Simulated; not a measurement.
Adsorption energy and surface dipole of Br on the 1x1 (10-10) surface of wurtzite ZnO (cut with top plane O + Zn), one in a 2x1 cell, started at the site 'bridge Zn-Zn (span 3.3 Å) #2', worked from the runs' numbers; total energies count from the potentials' own zero.

Host crystal: wurtzite ZnO, with a band gap (PBE, scalar-relativistic without spin-orbit coupling).

Computed with PBE (plane waves to 420 eV, PAW).

Set-up: 33 atoms, 9.4 Å thick at the start under the adsorbate (thin: gaps and levels are the slab's own); mesh 3x4x1; 0.01 eV smearing; dipole correction on; 16 atoms held, the rest relaxed; no symmetry held; spin-polarised, ending with about 1.0 μB a cell, a value that depends on the mesh; orders that need a larger cell were not tried, no spin-orbit, no U, no dispersion correction. Its gap by band count is narrow, 0.05 eV on this mesh, and the smearing reaches across it. At the end it is bonded to Zn. In PBE it is, or lies within 0.03 eV of, the lowest of the starts that converged.

```csv
quantity,value
slab with the adsorbate,-64969.079 eV
"clean slab, same cell and mesh",-62185.886 eV
"reference, ½ Br2(g)",-2783.051 eV
area of the cell,34.72 Å²
change of the step from the bottom to the top vacuum level,0.622 eV
```

Question: What is the adsorption energy against this reference?

Answer: E(slab + adsorbate) − E(slab) − E(reference) = -0.14 eV, so in this state the adsorbate is more stable than in the reference, at a coverage of 2.88 a nm².

Question: What dipole does adsorption add to the slab along the outward normal (Helmholtz relation, ε₀ = 0.005526 e/(V·Å))?

Answer: p = −ε₀·A·ΔV = -0.119 e·Å = -0.57 D; its negative end points to the vacuum, which raises the vacuum level.
